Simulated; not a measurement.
# The (011) surface of black phosphorus in its 1x1 cell, outermost plane spacing 0.26 Å in the ideal cut (one of several cuts of this face)

Computed with PBE with D3(BJ) dispersion (plane waves to 420 eV, PAW).

Set-up: 22 atoms, 9.9 Å thick at the start (thin: gaps and levels are the slab's own); mesh 11x4x1; 0.1 eV smearing; dipole correction on; all atoms relaxed; start symmetry kept, larger cells not searched; no spin, no spin-orbit, no U.

```json
{
  "surface energy (mean of both faces)": "0.80 J/m²",
  "surface_energy_before_relaxation": "1.32 J/m²",
  "work_function_of_the_top_face": "4.95 eV",
  "energy_released_by_relaxation": "2.36 eV",
  "cost": "very roughly 30 core-minutes"
}
```
